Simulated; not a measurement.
The reference is a 16-atom supercell of LiF in the rock salt structure (space group Fm-3m, No. 225) at its relaxed geometry.

```yaml
crystal:
  lattice:
    - [0.00000, 3.99020, 3.99020]
    - [3.99020, 0.00000, 3.99020]
    - [3.99020, 3.99020, 0.00000]
  atoms:
    - { symbol: F, position: [0.00000, 0.00000, 0.00000] }
    - { symbol: F, position: [0.00000, 0.00000, 0.50000] }
    - { symbol: F, position: [0.00000, 0.50000, 0.00000] }
    - { symbol: F, position: [0.00000, 0.50000, 0.50000] }
    - { symbol: F, position: [0.50000, 0.00000, 0.00000] }
    - { symbol: F, position: [0.50000, 0.00000, 0.50000] }
    - { symbol: F, position: [0.50000, 0.50000, 0.00000] }
    - { symbol: F, position: [0.50000, 0.50000, 0.50000] }
    - { symbol: Li, position: [0.25000, 0.25000, 0.25000] }
    - { symbol: Li, position: [0.25000, 0.25000, 0.75000] }
    - { symbol: Li, position: [0.25000, 0.75000, 0.25000] }
    - { symbol: Li, position: [0.25000, 0.75000, 0.75000] }
    - { symbol: Li, position: [0.75000, 0.25000, 0.25000] }
    - { symbol: Li, position: [0.75000, 0.25000, 0.75000] }
    - { symbol: Li, position: [0.75000, 0.75000, 0.25000] }
    - { symbol: Li, position: [0.75000, 0.75000, 0.75000] }
```

Calculations: unnamed code, r2SCAN, PAW, cutoff 500 eV, no SOC.

One neutral defect a cell, atoms relaxed at fixed cell.

One change was made to it. Results:

The largest displacement of a host atom from its site in the perfect cell comes out as 0.13 Å; the pressure goes from zero to 12.4 GPa.

### Question
What was done to the base?
(A) I on a F site, symmetric start
(B) Li interstitial (started 1.41 Å from the nearest host atom)
(C) Cl on a F site

### Answer
C, Cl on a F site. For comparison, the pressure in the other runs: Li interstitial (started 1.41 Å from the nearest host atom) gives 18.6 GPa; I on a F site, symmetric start gives 31.5 GPa.

Cl or I on a F site leaves all shells closed, so no magnetism is expected there; the neutral Li interstitial brings an odd electron, and a magnetic state was not ruled out for it. In so small a cell the defect repeats every few ångströms: this is an ordered compound, not a dilute defect. The mesh was chosen for an insulator and is coarse for the gapless case. Defects with a symmetric start kept the site's symmetry and may sit on a saddle; the others started slightly shaken. Seeded moments were not kept for Cl on a F site, Li interstitial (started 1.41 Å from the nearest host atom) and I on a F site.
